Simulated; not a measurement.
```xyz
2
Lattice="4.6416 0.0000 0.0000 -2.3208 4.0198 0.0000 2.3208 -1.3399 3.7899" Properties=species:S:1:pos:R:3 pbc="T T T"
Cd     0.0000     0.0000     0.0000
Te     0.0000     2.6798     0.9475
```

Space group of this cell: F-43m, zinc blende. The cell is taken as given.

These are r2SCAN (plane waves, PAW) values and carry that method's errors.

The current runs along the normal of the first two printed vectors; no spin-orbit coupling. Scaled by the factor s: all lengths (ions clamped). Meshes 8×8×8 and 12×12 across the current in all rows.

| s | mean pressure (GPa) | slowest mid-gap decay constant κ (1/Å) |
|---|---|---|
| 0.98 | 2.7 | ? |
| 1.00 | -0.1 | 0.079 |
| 1.02 | -2.2 | 0.069 |

Q: Take the slope of the slowest mid-gap decay constant κ against ln s from the two given rows, extrapolate to s = 0.98, and say what the run there gives.

A: Slope = (0.069 − 0.079) / ln 1.02 = -0.505 1/Å. The line gives 0.079 + (-0.505) × ln 0.98 = 0.089 1/Å. The run gives 0.088 1/Å, about 0.001 1/Å under the line, which is within the rounding of the table's values.
